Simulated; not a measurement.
**Input and output of a self-consistent single point for a sheet of CdI₂ (3 atoms in the cell) (unnamed code)**

Method of the run: PBE (plane waves, PAW; the unnamed code).

Input:

Unnamed-code input:
```yaml
crystal:
  lattice:
    - [4.24000000, 0.00000000, 0.00000000]
    - [-2.12000000, 3.67194800, 0.00000000]
    - [0.00000000, 0.00000000, 17.44735600]
  atoms:
    - { symbol: Cd, position: [0.03414700, 0.01670000, 0.50452500] }
    - { symbol: I, position: [0.30268200, 0.64991300, 0.59448300] }
    - { symbol: I, position: [0.66317100, 0.33338600, 0.40099200] }
basis:
  ecutwfc: 420.0
kpoints:
  mp_grid:
    grid: [6, 6, 1]
hamiltonian:
  xc: pbe
  pseudopotentials:
    kind: paw
scf:
  occupations:
    method: fermi_dirac
    width: 0.1
output:
  forces: true
  eigenvalues: true
  stress: true
```

Output, abridged:

```
WARN dft: RAYON_NUM_THREADS=1 ignored (pool sized by the plan → 1); use --threads N
Pseudopotentials: kind: paw
Pseudopotential: Cd, paw, valence charge 20
Pseudopotential: I, paw, valence charge 17
Crystal: 3 atoms, lattice volume = 271.639 Å³
Basis set: ecut = 420 eV, 5285 PW (Γ), exchange–correlation on 60×60×240 points (8 copies of the dense FFT grid, shifted against one another)
Bands: 33, of which v1, the nominal top of the filled ones, is band 27 counted from 1 (26 counted from 0)
Symmetry: 1 space group operations
Space group: P1 (ITA 1), of the structure as read, at distance tolerance 6.5e-5 Å
k-points: 20 of 36 (time reversal used)
Initial density: superposition of atomic densities (neutral atoms: chi_scale 0, normalization atom), corrected by the library's trained network
Initial wavefunctions: pseudopotential atomic-orbital guess
Eigensolver: davidson
Functional: x = pbe(κ = 0.804, μ = 0.2195149727645171), c = pbe(β = 0.06672455060314922)
SCF iter   1: F=—  HF=-23281.905706 eV  |F-HF|=—  |Δ(HF+E_count)|=         —  Δρ=6.28e-4  dr2=3.35e-3  ethr=1.77e-3  ⟨swp⟩=11.9  Hψ=3691  notcnv=0
all-band conjugate gradients solve this SCF's bands
preconditioner: auto → Resta (q_TF=auto, 2.084 Å⁻¹)
SCF iter   2: F=—  HF=-23281.907037 eV  |F-HF|=—  |Δ(HF+E_count)|=   1.33e-3  Δρ=4.11e-4  dr2=9.65e-4  ethr=6.20e-6  ⟨swp⟩=3.0  Hψ=1345  notcnv=0  defer=12
SCF iter   3: F=—  HF=-23281.907151 eV  |F-HF|=—  |Δ(HF+E_count)|=   1.15e-4  Δρ=1.98e-4  dr2=1.11e-4  ethr=1.79e-6  ⟨swp⟩=2.0  Hψ=747  notcnv=0  defer=12
SCF iter   4: F=—  HF=-23281.907302 eV  |F-HF|=—  |Δ(HF+E_count)|=   1.50e-4  Δρ=7.81e-5  dr2=1.91e-5  ethr=2.06e-7  ⟨swp⟩=2.8  Hψ=1097  notcnv=0  defer=12
SCF iter   5: F=—  HF=-23281.907223 eV  |F-HF|=—  |Δ(HF+E_count)|=   7.88e-5  Δρ=2.40e-5  dr2=2.71e-6  ethr=3.54e-8  ⟨swp⟩=2.8  Hψ=1068  notcnv=0  defer=18
SCF iter   6: F=—  HF=-23281.907226 eV  |F-HF|=—  |Δ(HF+E_count)|=   2.79e-6  Δρ=8.31e-6  dr2=2.87e-7  ethr=5.03e-9  ⟨swp⟩=2.0  Hψ=847  notcnv=0  defer=18
SCF iter   7: F=-23281.907226 eV  HF=-23281.907226 eV  |F-HF|=2.32e-8  |Δ(HF+E_count)|=   1.65e-7  Δρ=1.75e-6  dr2=8.70e-9  ethr=1.85e-10  ⟨swp⟩=13.7  Hψ=3410  notcnv=0
SCF 1 converged in 7 iterations: F = -23281.907226 eV  dr2 = 8.70e-9
SCF converged after 7 iterations
Free energy (F): -23281.907226 eV
Harris-Foulkes:  -23281.907226 eV  (|F-HF|=2.32e-8)
Internal energy: -23281.907222 eV  (E = F + TS)
E sigma→0 (E₀):  -23281.907224 eV
Entropy (-TS):   -0.000004 eV (-0.001 meV/atom)
Fermi energy:    0.013315 eV
--- Per-component energies (eV) ---
  E_band       = -1666.372764
  E_kinetic    = 882.679075
  E_local      = -32577.533015  (includes V_loc(G=0)·N_el)
  E_nonlocal   = -147.168418
  E_hartree    = 16014.137045
  E_xc         = -432.336347
  E_vxc        = -478.087144  (∫ρ·V_xc dr)
  E_paw        = -13716.622006  (= ΣΔE_a)
  E_vpaw       = -1374.537602  (= ΣTr[D̂ρ^β])
  E_aug_tail   = -0.000006  (compensation charges beyond the density's cutoff)
  E_ewald      = 6694.936450
  E_smearing   = -0.000004  (= −TS)
  E_closure    = 0.000000  (closes the sum)
  Σ components = -23281.907226   (vs F -23281.907226, Δ=0.00e0)
--- Forces (eV/Å), atoms counted from 1 ---
  atom   1  Cd    -0.36409191    -0.22466307    -0.83722499
  atom   2  I      0.26643010     0.17159690     0.87756539
  atom   3  I      0.09766285     0.05306694    -0.04034266
  max |Σ_I F_I| component: 2.27e-6 eV/Å
--- Stress (GPa, compression-positive) ---
        0.932638      -0.160107       0.142588
       -0.160107       1.120158       0.102313
        0.142588       0.102313       0.854496
  P = ⅓ Tr σ = 0.9691 GPa (9.691 kbar)
  The stress holds the Pulay correction. Without it, at fixed plane waves, as pw.x and ABINIT print it: P = 0.9581 GPa
--- Band table (eV; the first three rows and the last of 20) ---
  k-point 0: bands = ["-102.8430", "-63.9207", "-63.9170", "-63.9105", "-45.4250", "-45.4231", "-45.3955", "-45.3673", "-45.3633", "-44.8418", "-44.8366", "-44.8315", "-44.8166", "-44.8159", "-13.5744", "-12.6938", "-9.0315", "-8.9565", "-8.8553", [...]
  k-point 1: bands = ["-102.8430", "-63.9207", "-63.9170", "-63.9105", "-45.4249", "-45.4230", "-45.3955", "-45.3673", "-45.3633", "-44.8418", "-44.8366", "-44.8315", "-44.8166", "-44.8158", "-13.4660", "-12.6446", "-8.9919", "-8.9056", "-8.8294", [...]
  k-point 2: bands = ["-102.8430", "-63.9208", "-63.9171", "-63.9105", "-45.4246", "-45.4230", "-45.3955", "-45.3672", "-45.3633", "-44.8417", "-44.8365", "-44.8314", "-44.8166", "-44.8156", "-13.2458", "-12.5226", "-8.9390", "-8.8594", "-8.7735", [...]
  k-point 19: bands = ["-102.8430", "-63.9208", "-63.9172", "-63.9105", "-45.4245", "-45.4230", "-45.3955", "-45.3671", "-45.3633", "-44.8416", "-44.8366", "-44.8313", "-44.8166", "-44.8156", "-13.1387", "-12.4415", "-8.9287", "-8.8709", "-8.7567", [...]
```

The run converged in 7 iterations.

The starting cell was generated: these elements placed on a structure prototype, without a prior relaxation; it need not be a known phase or ordering of this composition. Its atoms were displaced at random. Spin-orbit coupling is off.
